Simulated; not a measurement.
(AlN)6/(GaN)6 wurtzite (0001) superlattice on GaN -1.0%

A (0001) superlattice of 6 layers of AlN and 6 of GaN (both in the wurtzite type), in-plane lattice that of GaN strained by -1 %; the cell holds Al6N12Ga6. Offsets are the edge of GaN less that of AlN.

Levels used, each named beside its values: PBE (plane waves to 420 eV, PAW); r2SCAN (plane waves to 500 eV, PAW); HSE06 (plane waves to 420 eV, PAW); HSE06 with spin-orbit coupling (plane waves to 420 eV, PAW). Geometries and values that name no level are of the first. Values not marked SOC have no spin–orbit coupling; PBE gaps are too small against experiment. Its k-point mesh 9×9×1, Fermi–Dirac width 0.01 eV. HSE06 ran on meshes of its own (6×6×1, 9×9×4); its edges and gaps are taken over the mesh and over extra points off it, mostly where PBE has its edges.

period: 30.74 Å
in-plane lattice vector: 3.186 Å
strain of bulk AlN held on this lattice, in plane and along the normal: +1.78 %, then -1.03 %
strain of bulk GaN held on this lattice, in plane and along the normal: -1.00 %, then +0.45 %
PBE gap of the superlattice over the mesh and listed points off it: 1.98 eV
slope of the mean potential energy in AlN: +5.3 MV/cm × e
slope of the mean potential energy in GaN: -4.5 MV/cm × e
HSE06 gap of the superlattice over the mesh and listed points off it: 3.19 eV
r2SCAN gap of the superlattice over the mesh and listed points off it: 2.39 eV
HSE06+SOC gap of the superlattice over the mesh and listed points off it: 3.18 eV
valence offset, GaN less AlN (PBE): +0.36 eV
conduction offset, GaN less AlN (PBE): -1.56 eV
alignment (PBE): type I (straddling)
valence offset, GaN less AlN (HSE06 edges on the PBE line-up): +0.45 eV
conduction offset, GaN less AlN (HSE06 edges on the PBE line-up): -1.56 eV
alignment (HSE06 edges on the PBE line-up): type I (straddling)

```xyz
24
Lattice="3.1860 0.0000 0.0000 -1.5930 2.7591 0.0000 0.0000 0.0000 30.7437" Properties=species:S:1:pos:R:3 pbc="T T T"
Al     0.0000     1.8394    -0.0550
N      0.0000     1.8394     1.8557
Al     1.5930     0.9197     2.4370
N      1.5930     0.9197     4.3462
Al     0.0000     1.8394     4.9272
N      0.0000     1.8394     6.8363
Al     1.5930     0.9197     7.4174
N      1.5930     0.9197     9.3265
Al     0.0000     1.8394     9.9078
N      0.0000     1.8394    11.8170
Al     1.5930     0.9197    12.3963
N      1.5930     0.9197    14.3075
Ga     0.0000     1.8394    14.9674
N      0.0000     1.8394    16.9489
Ga     1.5930     0.9197    17.5981
N      1.5930     0.9197    19.5807
Ga     0.0000     1.8394    20.2301
N      0.0000     1.8394    22.2128
Ga     1.5930     0.9197    22.8621
N      1.5930     0.9197    24.8448
Ga     0.0000     1.8394    25.4940
N      0.0000     1.8394    27.4766
Ga     1.5930     0.9197    28.1289
N      1.5930     0.9197    30.1173
```
